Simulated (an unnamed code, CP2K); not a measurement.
A CP2K input for a self-consistent single point of CsBrF₆ (R-3, 8 atoms in the cell) (DFT LDA (Pade form), GPW, DZVP-MOLOPT-SR-GTH basis, GTH-PADE potentials (GTH_POTENTIALS)):

```
&GLOBAL
  PROJECT calc
  RUN_TYPE ENERGY_FORCE
  PRINT_LEVEL LOW
&END GLOBAL
&FORCE_EVAL
  METHOD Quickstep
  STRESS_TENSOR ANALYTICAL
  &DFT
    BASIS_SET_FILE_NAME BASIS_MOLOPT
    POTENTIAL_FILE_NAME GTH_POTENTIALS
    &QS
      METHOD GPW
      EPS_DEFAULT 1E-10
    &END QS
    &MGRID
      CUTOFF 550
      REL_CUTOFF 50
      NGRIDS 5
    &END MGRID
    &SCF
      SCF_GUESS ATOMIC
      EPS_SCF 1E-7
      MAX_SCF 100
      ADDED_MOS 10
      &DIAGONALIZATION
        ALGORITHM STANDARD
      &END DIAGONALIZATION
      &MIXING
        METHOD BROYDEN_MIXING
        ALPHA 0.3
        NBUFFER 12
        BETA 1.5
      &END MIXING
      &SMEAR ON
        METHOD FERMI_DIRAC
        ELECTRONIC_TEMPERATURE [K] 580.23
      &END SMEAR
    &END SCF
    &KPOINTS
      SCHEME MONKHORST-PACK 5 5 5
    &END KPOINTS
    &XC
      &XC_FUNCTIONAL PADE
      &END XC_FUNCTIONAL
    &END XC
    &PRINT
      &MO
        EIGENVALUES T
        OCCUPATION_NUMBERS T
        NDIGITS 8
        FILENAME mo
        &EACH
          QS_SCF 0
        &END EACH
        ADD_LAST NUMERIC
      &END MO
      &MULLIKEN OFF
      &END MULLIKEN
    &END PRINT
  &END DFT
  &SUBSYS
    &CELL
      ABC 5.24504700 5.24504740 5.24504636
      ALPHA_BETA_GAMMA 96.66481222 96.66482209 96.66480977
      PERIODIC XYZ
    &END CELL
    &COORD
      SCALED
      Cs       0.50000000     0.50000000     0.50000000
      Br       0.00000000     0.00000000     0.00000000
      F        0.80563000     0.70085000     0.07803000
      F        0.19437000     0.29915000     0.92197000
      F        0.07803000     0.80563000     0.70085000
      F        0.92197000     0.19437000     0.29915000
      F        0.70085000     0.07803000     0.80563000
      F        0.29915000     0.92197000     0.19437000
    &END COORD
    &KIND Cs
      BASIS_SET DZVP-MOLOPT-SR-GTH-q9
      POTENTIAL GTH-PADE-q9
    &END KIND
    &KIND Br
      BASIS_SET DZVP-MOLOPT-SR-GTH-q7
      POTENTIAL GTH-PADE-q7
    &END KIND
    &KIND F
      BASIS_SET DZVP-MOLOPT-SR-GTH-q7
      POTENTIAL GTH-PADE-q7
    &END KIND
  &END SUBSYS
  &PRINT
    &FORCES ON
    &END FORCES
    &STRESS_TENSOR ON
    &END STRESS_TENSOR
  &END PRINT
&END FORCE_EVAL
```

### Question
Give the unnamed-code input for the same structure, mesh, smearing and functional.

### Answer
This is the input that was run; spellings and numerical settings could be chosen otherwise.

Unnamed-code input:
```yaml
# CsBrF6
crystal:
  lattice:
    - [3.91812500, 2.26213100, 2.65359700]
    - [-3.91812500, 2.26213100, 2.65359700]
    - [0.00000000, -4.52426100, 2.65359700]
  atoms:
    - { symbol: Cs, position: [0.50000000, 0.50000000, 0.50000000] }
    - { symbol: Br, position: [0.00000000, 0.00000000, 0.00000000] }
    - { symbol: F, position: [0.80563000, 0.70085000, 0.07803000] }
    - { symbol: F, position: [0.19437000, 0.29915000, 0.92197000] }
    - { symbol: F, position: [0.07803000, 0.80563000, 0.70085000] }
    - { symbol: F, position: [0.92197000, 0.19437000, 0.29915000] }
    - { symbol: F, position: [0.70085000, 0.07803000, 0.80563000] }
    - { symbol: F, position: [0.29915000, 0.92197000, 0.19437000] }
basis:
  ecutwfc: 420.0
kpoints:
  mp_grid:
    grid: [5, 5, 5]
hamiltonian:
  xc: lda
  pseudopotentials:
    paw: { folder: ./paw }
    kind: paw
scf:
  occupations:
    method: fermi_dirac
    width: 0.05
output:
  forces: true
  eigenvalues: true
  stress: true
```

Basis settings and potentials, where a program has them, do not carry over. This input uses DFT, LDA (PW92), plane waves, PAW files made with PBE. LDA parametrisations can differ slightly between programs.

The starting cell comes from a database of computed structures (which also holds hypothetical and non-ambient phases and stackings), without a prior relaxation at this level.
